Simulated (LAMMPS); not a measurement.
LAMMPS 22 Jul 2025, classical MD, SNAP (Ge_Zuo_JPCA2020.snapcoeff): Ge, 1000 atoms.

```
Quantity                                                                                             Value
-----------------------------------------------  ---------------------------------------------------------
task                                                                                               MD, nve
potential                                        SNAP, Ge_Zuo_JPCA2020.snapcoeff Ge_Zuo_JPCA2020.snapparam
copies of the repeat unit                                                                            5×5×5
shape (slab and sphere leave vacuum in the box)                                                       bulk
steps                                                                                                  400
timestep                                                                                              1 fs
thermo                                                                                                  50
newton                                                                                        on (default)
atom_modify sort (bins of 2 Å where set)                                                    1000 (default)
comm_style                                                                                 brick (default)
box                                                                                   28.3 × 28.3 × 28.3 Å
start                                                  generated diamond lattice, warmed in an untimed run
```

All runs start from one configuration, warmed at this fixed volume for 300 steps under a thermostat at 900 K. The run at a skin of 2 Å has a mean temperature of 899 K and a mean pressure of 6.1 GPa.

Single runs; times are not shown.

With neigh_modify every 1 delay 0 check yes, skins of 0.1, 0.3, 0.5, 1, 1.5, 2, 3 Å were run. Further schedules:
- skin 1 Å, every 20 delay 0 check no
- skin 0.3 Å, every 100 delay 0 check no
- skin 2 Å, every 1 delay 10 check yes
- skin 0.3 Å, every 1 delay 10 check yes
- skin 2 Å, every 100 delay 0 check no
- skin 2 Å, every 10 delay 0 check yes
- skin 0.3 Å, every 20 delay 0 check no

A schedule rebuilds too seldom if it shows a dangerous build, rebuilds less often than the check at every step does at that skin, or fails.

Name the settings that rebuild less often than the motion of the atoms asks.

With the check at every step the rebuilds are 97 at 0.1 Å, 34 at 0.3 Å, 21 at 0.5 Å, 10 at 1 Å, 5 at 1.5 Å, 2 at 2 Å, 0 at 3 Å. Too seldom: skin 0.3 Å, every 100 delay 0 check no; skin 0.3 Å, every 1 delay 10 check yes; skin 0.3 Å, every 20 delay 0 check no.

| setting | rebuilds | dangerous builds | list entries an atom | change of the total energy (meV/atom) |
|---|---|---|---|---|
| skin 0.1 Å, every 1 delay 0 check yes | 97 | — | 30.2 | +0.0011 |
| skin 0.3 Å, every 1 delay 0 check yes | 34 | — | 32.8 | +0.0011 |
| skin 0.5 Å, every 1 delay 0 check yes | 21 | — | 35.8 | +0.0011 |
| skin 1 Å, every 1 delay 0 check yes | 10 | — | 45.9 | +0.0011 |
| skin 1.5 Å, every 1 delay 0 check yes | 5 | — | 61.7 | +0.0011 |
| skin 2 Å, every 1 delay 0 check yes | 2 | — | 82.2 | +0.0011 |
| skin 3 Å, every 1 delay 0 check yes | 0 | — | 116 | +0.0011 |
| skin 1 Å, every 20 delay 0 check no | 20 | not counted | 45.9 | +0.0011 |
| skin 0.3 Å, every 100 delay 0 check no | 4 | not counted | 32.8 | −1.4 |
| skin 2 Å, every 1 delay 10 check yes | 2 | 0 | 82.2 | +0.0011 |
| skin 0.3 Å, every 1 delay 10 check yes | 34 | 4 | 32.8 | +0.0011 |
| skin 2 Å, every 100 delay 0 check no | 4 | not counted | 82.2 | +0.0011 |
| skin 2 Å, every 10 delay 0 check yes | 2 | 0 | 82.2 | +0.0011 |
| skin 0.3 Å, every 20 delay 0 check no | 20 | not counted | 32.8 | +0.0011 |

Where the energy changes as in the checked runs, the late rebuilds cost nothing that shows in this run. List entries are as LAMMPS prints them (Ave neighs/atom).
